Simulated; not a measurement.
Unnamed-code run on NaMg6Mn (P1, 8 atoms in the cell): self-consistent single point.

Computed with PBEsol-D3BJ-ATM, PAW files made with PBE (plane waves; the unnamed code).

```
CELL_PARAMETERS angstrom
      5.08143     0.00000     0.00000
      0.00000     3.22875     5.47543
      0.00000    -3.22875     5.47543
ATOMIC_POSITIONS crystal
  Na 0.50060 0.32952 0.33050
  Mg 0.49182 0.33293 0.83894
  Mg 0.49670 0.83654 0.33758
  Mg 0.02219 0.15003 0.68330
  Mg 0.00053 0.67248 0.16233
  Mg 0.99688 0.67768 0.65443
  Mg 0.99587 0.17300 0.15857
  Mn 0.49541 0.82783 0.83436
```
Moments meant for the start (each program seeds them in its own way; μB, in the order of the atoms Na Mg Mg Mg Mg Mg Mg Mn): 0.0 0.0 0.0 0.0 0.0 0.0 0.0 4.0.

Reference input (self-consistent single point, DFT, PBEsol, plane waves, PAW files made with PBE): kpoints.mp_grid.grid = 5 5 5; hamiltonian.xc = pbesol; hamiltonian.pseudopotentials = {kind: paw} (the program's default PAW files); magnetization.spin_polarized = true; scf.occupations.method = cold; scf.occupations.width = 0.272 eV. This run's input differs from it in these lines:

```diff
@@ -18,2 +18,3 @@
   xc: pbesol
+  dispersion: d3bjatm
   pseudopotentials: { paw: { folder: ./paw }, kind: paw }
```

The program printed (abridged):

```
SCF iter   1: F=—  HF=-16817.051447 eV  |F-HF|=—  |Δ(HF+E_count)|=         —  Δρ=1.40e-2 (↑1.40e-2 ↓8.64e-3)  dr2=1.79e0  dr2_m=2.61e-2  M=3.983 μB ∫|m|=4.388 μB  β_m=0.30  ethr=2.13e-3  ⟨swp⟩=1.0  Hψ=34109  notcnv=0
Mixer restart at iter 1: flushing history
all-band conjugate gradients solve this SCF's bands
preconditioner: auto → Kerker (q_TF=auto, 2.404 Å⁻¹)
spin=Collinear: Kerker preconditioning applied to the charge; magnetization (m = ρ↑ − ρ↓) channel mixes plain (no charge-response kernel on spin).
   [... lines left out ...]
SCF 1 converged in 17 iterations: F = -16817.182109 eV  dr2 = 7.41e-9
Stability not checked (fill_not_monotonic)
Magnetization: 4.1827 μB (44.0913 up, 39.9087 down)
Absolute magnetization: 4.6588 μB (∫|ρ↑−ρ↓|, with the PAW one-centre terms)
Spin contamination: 0.3597 ħ² per cell (⟨S²⟩ above its minimum at these occupations)
Per-site moments (μB) at R_I (Å): [(-0.0033926817775989586, 1.2761102224788272), (-0.022574304890501395, 1.2469785614296158), (-0.02506235227940504, 1.2752884882656768), (-0.013404298106534152, 1.2371701569533025), (-0.012099770121648366, [...]
Free energy (F): -16817.182109 eV
Internal energy: -16817.190765 eV  (E = F + TS)
   [... lines left out ...]
Fermi energy:    5.782159 eV
   [... lines left out ...]
  atom   8  Mn     0.09720367    -0.00056429     0.09273922
--- Stress (GPa, compression-positive) ---
       -2.386067       0.098588       0.064850
        0.098588      -2.717500      -0.086432
        0.064850      -0.086432      -2.231723
  P = ⅓ Tr σ = -2.4451 GPa (-24.451 kbar)
  The stress holds the Pulay correction. Without it, at fixed plane waves, as pw.x and ABINIT print it: P = -2.4608 GPa
```

The run converged in 17 iterations. Against the reference run the pressure goes from -0.69 to -2.45 GPa, the largest force moves little (0.344 to 0.343 eV/Å) and the size of the net moment stays at 0.52 μB/atom.

The starting cell comes from a database of computed structures (which also holds hypothetical and non-ambient phases and stackings), without a prior relaxation at this level. Its atoms were displaced at random from the sites of space group no. 38. With one magnetic atom in the cell only a parallel order is possible. The unnamed code's pressure includes its estimate of the finite-basis (Pulay) stress.

Cost on one core of a shared machine: roughly 70 s.

Keys are those of the unnamed code.
